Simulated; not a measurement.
**V_Mo+Al_Mo (bcc Mo host)**

Method: PBE, PAW (plane waves to 420 eV). Cell and caveats: 54-site cell; 4×4×4 shifted k-points; start: the Mo site; Mo 2.74 Å away; finite-size errors of tenths of an eV; the relaxation kept the symmetry of the starting site; relaxed from one start, so a lower configuration may exist.

Neighbours after relaxation, in Å: of the emptied site: Al 2.60, Mo 2.71, Mo 2.71, Mo 2.71, Mo 2.72, Mo 2.72, Mo 2.72, Mo 2.73 (the shell may go on); of the Al atom: Mo 2.74, Mo 2.74, Mo 2.74, Mo 2.79, Mo 2.79, Mo 2.79, Mo 2.90.

Formation energies E_f are those of the neutral cell. Chemical conditions: host crystal and elements as references (Δμ(Mo) = 0.00 eV, Δμ(Al) = 0.00 eV; Al taken from its element, since no compound that bounds it was computed at this level; only phases computed here count, gases as isolated molecules at 0 K). Reference phases: Al: fcc Al, Mo: bcc Mo.

The name describes the start; the neighbours show where the atoms ended.

```json
[
 {"charge": "0", "moment (μB)": "not spin-polarised", "point group": "C3v", "largest move off a lattice site (Å)": "0.14", "E_f, host crystal and elements as references (eV)": "2.24"}
]
```

Point groups are those of the whole cell at tolerances of 0.03 and 0.1 Å ("near" where only the looser one holds); none is given for unsettled states.

All states together cost around 28 core-minutes (rough).
